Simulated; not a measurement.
Mg2Ge, pressure series

Take Mg2Ge in the anti-fluorite structure (space group Fm-3m, No. 225) as the base.

```xyz
3
Lattice="0.0000 3.2106 3.2106 3.2106 0.0000 3.2106 3.2106 3.2106 0.0000" Properties=species:S:1:pos:R:3 pbc="T T T"
Mg     1.6053     1.6053     1.6053
Mg     4.8159     4.8159     4.8159
Ge     0.0000     0.0000     0.0000
```

Cell and atoms are relaxed at each pressure.

Calculations: PBE (PAW; 420 eV plane waves; without spin-orbit coupling).

Notes on the quantities. enthalpy: H = E + PV relative to the base's energy.

```csv
change,enthalpy,density,band gap
base,–,3.04 g/cm³,0.17 eV
pressure −2 GPa,-0.28 eV/atom,2.91 g/cm³,0.20 eV
pressure −1 GPa,-0.14 eV/atom,2.98 g/cm³,0.18 eV
pressure 0.9 GPa,+0.12 eV/atom,3.10 g/cm³,0.15 eV
pressure 2.1 GPa,+0.28 eV/atom,3.16 g/cm³,0.13 eV
pressure 4.5 GPa,+0.60 eV/atom,3.29 g/cm³,0.09 eV
pressure 9 GPa,+1.15 eV/atom,3.49 g/cm³,zero
pressure 15 GPa,+1.85 eV/atom,3.72 g/cm³,zero
pressure 22.5 GPa,+2.67 eV/atom,3.96 g/cm³,zero
pressure 30 GPa,+3.44 eV/atom,4.18 g/cm³,zero
```

The mesh was chosen for an insulator and is coarse for the gapless case. Load acts through the strain it causes; cell and atoms are relaxed under it. No phonon test of stability was made. Competing high-pressure phases were not computed. All final runs are without spin polarisation. Gaps under 0.05 eV, about the width of the smearing, are given as zero. The zero or small gap of Mg2Ge can change with the level of theory.
